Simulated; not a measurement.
Consider a periodic stack without vacuum, hcp Sc (0 0 1) on litharge SnO (0 0 1) (film strained to the substrate, started from cuts of the bulks and a machine-learned relaxation; slabs O12Sn18 and Sc20, the first richer in Sn than SnO, with an extra Sn plane on each face): substrate slab O12Sn18, film Sc20, surface cells [[-1, 2], [-1, -1]] and [[-2, 1], [-1, -2]], film strained by -4.9 and -1.1 %, outermost planes Sn/Sn and Sc/Sc as cut, which for SnO isn't the usual termination between its Sn–O–Sn layers. Its start:

```yaml
crystal:
  lattice:
    - [8.64916, 0.00000, 0.03936]
    - [-1.72983, 5.18949, -0.02732]
    - [0.40882, 1.91993, 25.33415]
  atoms:
    - { symbol: O, position: [0.31441, 0.09496, 0.18426] }
    - { symbol: O, position: [0.64784, 0.76452, 0.18484] }
    - { symbol: O, position: [0.98080, 0.41933, 0.18366] }
    - { symbol: O, position: [0.31444, 0.59491, 0.18390] }
    - { symbol: O, position: [0.64810, 0.26361, 0.18470] }
    - { symbol: O, position: [0.98178, 0.91892, 0.18451] }
    - { symbol: Sn, position: [0.15395, 0.26943, 0.13805] }
    - { symbol: Sn, position: [0.48922, 0.95493, 0.13890] }
    - { symbol: Sn, position: [0.82230, 0.60458, 0.13821] }
    - { symbol: Sn, position: [0.51814, 0.59849, 0.04719] }
    - { symbol: Sn, position: [0.85219, 0.05084, 0.04473] }
    - { symbol: Sn, position: [0.19486, 0.71839, 0.04390] }
    - { symbol: O, position: [0.28568, 0.00461, 0.41131] }
    - { symbol: O, position: [0.61934, 0.67331, 0.41211] }
    - { symbol: O, position: [0.95199, 0.34930, 0.41149] }
    - { symbol: O, position: [0.28594, 0.50370, 0.41117] }
    - { symbol: O, position: [0.61937, 0.17326, 0.41174] }
    - { symbol: O, position: [0.95297, 0.84889, 0.41235] }
    - { symbol: Sn, position: [0.12508, 0.19458, 0.36558] }
    - { symbol: Sn, position: [0.45940, 0.85081, 0.36579] }
    - { symbol: Sn, position: [0.79151, 0.52925, 0.36597] }
    - { symbol: Sn, position: [0.47438, 0.41741, 0.23021] }
    - { symbol: Sn, position: [0.80870, 0.07364, 0.23043] }
    - { symbol: Sn, position: [0.14226, 0.73897, 0.23003] }
    - { symbol: Sn, position: [0.08159, 0.21737, 0.55128] }
    - { symbol: Sn, position: [0.41563, 0.66973, 0.54882] }
    - { symbol: Sn, position: [0.73892, 0.54983, 0.55211] }
    - { symbol: Sn, position: [0.44455, 0.31329, 0.45711] }
    - { symbol: Sn, position: [0.77983, 0.99879, 0.45796] }
    - { symbol: Sn, position: [0.11147, 0.66364, 0.45779] }
    - { symbol: Sc, position: [0.59053, 0.68106, 0.64877] }
    - { symbol: Sc, position: [0.80404, 0.24786, 0.63819] }
    - { symbol: Sc, position: [0.19987, 0.48951, 0.64728] }
    - { symbol: Sc, position: [0.40119, 0.12189, 0.60559] }
    - { symbol: Sc, position: [0.98745, 0.84192, 0.63838] }
    - { symbol: Sc, position: [0.37524, 0.68453, 0.74965] }
    - { symbol: Sc, position: [0.57310, 0.26659, 0.74100] }
    - { symbol: Sc, position: [0.96840, 0.47064, 0.74675] }
    - { symbol: Sc, position: [0.18210, 0.07555, 0.74070] }
    - { symbol: Sc, position: [0.78464, 0.88085, 0.74744] }
    - { symbol: Sc, position: [0.55853, 0.58369, 0.84635] }
    - { symbol: Sc, position: [0.75167, 0.19267, 0.85530] }
    - { symbol: Sc, position: [0.14913, 0.38737, 0.84856] }
    - { symbol: Sc, position: [0.36068, 0.00164, 0.85500] }
    - { symbol: Sc, position: [0.96538, 0.79758, 0.84925] }
    - { symbol: Sc, position: [0.34325, 0.58716, 0.94723] }
    - { symbol: Sc, position: [0.53259, 0.14633, 0.99042] }
    - { symbol: Sc, position: [0.94633, 0.42631, 0.95763] }
    - { symbol: Sc, position: [0.12974, 0.02036, 0.95781] }
    - { symbol: Sc, position: [0.73391, 0.77871, 0.94872] }
```

The start was prepared with a machine-learned potential, and the result is one local minimum, with the in-plane cell held and forces under 0.04 eV/Å; the film can end far from its bulk form.

Computed with PBE (plane waves to 420 eV, PAW). Scalar-relativistic, without spin–orbit coupling; the runs are not spin-polarised. Its k-point mesh 3×5×1, Fermi–Dirac width 0.05 eV.

Predict the relaxed interface.


| Item | Value |
|---|---|
| period | 25.09 Å |
| heights between the nearest atoms of the two slabs at the two interfaces | 1.68 and 1.68 Å |
| Sc–Sn contacts across the interfaces within 1.22 times the sum of covalent radii | 22, mean 3.13 Å |
